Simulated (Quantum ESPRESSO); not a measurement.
Equation of state of rutile-structure SiO2 (space group 136): energy against volume (Quantum ESPRESSO, PBEsol)

```yaml
crystal:
  lattice:
    - [4.05863, 0.00000, 0.00000]
    - [0.00000, 4.05863, 0.00000]
    - [0.00000, 0.00000, 2.59248]
  atoms:
    - { symbol: Si, position: [0.00000, 0.00000, 0.00000] }
    - { symbol: Si, position: [0.50000, 0.50000, 0.50000] }
    - { symbol: O, position: [0.30600, 0.30600, 0.00000] }
    - { symbol: O, position: [0.80600, 0.19400, 0.50000] }
    - { symbol: O, position: [0.19400, 0.80600, 0.50000] }
    - { symbol: O, position: [0.69400, 0.69400, 0.00000] }
```

Method of the run: PBEsol, GBRV 1.5 ultrasoft (PBESOL) pseudopotentials (plane waves; Quantum ESPRESSO). Settings: ecutwfc = 52 Ry; ecutrho = 260 Ry; occupations = smearing; smearing = fd; degauss = 0.000734986 Ry; potentials = {Si: si_pbesol_v1.uspp.F.UPF, O: o_pbesol_v1.2.uspp.F.UPF}; K_POINTS = automatic 8 8 12 0 0 0; conv_thr = 1e-10 Ry. The cell above is the first row's. The rows scale it uniformly. In all rows fractional positions and the k mesh are held. E is the free energy at the stated smearing, counted from the lowest row.

```
V (Å^3/atom)  E (meV/atom)
------------  ------------
7.117                83.65
7.272                50.68
7.427                26.66
7.582                10.71
7.736                 2.06
7.891                 0.00
8.046                 3.89
8.201                13.15
8.355                    ?
```

Q: Fit E against V with the third-order Birch-Murnaghan form, a cubic in V^(-2/3), and predict the withheld value at V = 8.355.

A: With u = V^(-2/3) - 0.258, the rows have u = 0.012273, 0.008418, 0.004699, 0.001106, -0.002344, -0.005703, -0.008954, -0.012102. Least squares gives E = 7.227 + 2838.75·u + 275578·u² + 41606·u³. Residuals (row less fit): -0.003, 0.003, 0.004, 0.006, -0.027, 0.007, 0.017, -0.009; standard error 0.017 (degrees of freedom: 4). Its minimum lies at u = -0.005157, so V0 = (0.252843)^(-3/2) = 7.865. There d²E/du² = 549900 and d³E/du³ = 249600, so B0 = (4/9) × 7.865^(-7/3) × 549900 × 0.160218 = 318 GPa (the last factor turns the table's units into GPa), and B0' = 4 + (2/3) × 0.252843 × (249600)/549900 = 4.1. The program's pressures in the fitted runs (not shown) pass through zero at V = 7.86, 0.13 % from this V0. At the withheld row, u = -0.015133, so E = 7.227 + 2838.75 × (-0.015133) + 275578 × (-0.015133)² + 41606 × (-0.015133)³ = 27.233 meV/atom. The calculation gives 27.27 meV/atom, 0.037 meV/atom above the prediction (under 0.05 % of the range of E in the table). The row lies outside the fitted rows, so this is an extrapolation. From the scatter of the fitted rows alone, a prediction at this place has a standard error of 0.042 meV/atom, so the miss is 0.9 times that.

Carrying the step between the two nearest rows on in a straight line would have given 22.35, off by 4.92; series whose last step already gives the withheld value aren't shown. The scan was laid around a cell of about the measured size, scaled by a guess for this functional; axis ratios and inner coordinates come from that cell. This is stishovite, a high-pressure phase. The runs keep the symmetry of the cell, so they don't test it for distortions. The shape of the cell and the inner coordinates aren't relaxed, so V0 and B0 belong to this uniform scaling; a relaxed crystal lies no higher in energy and is usually softer (forces reach 0.74 eV/Å in these rows). Cutoffs and mesh are single choices, not tested for convergence of this quantity. Series with a scatter that would blur these digits, or in which a gap closes, are not shown. Nor are scans whose minimum lies at an end fitted in this form.
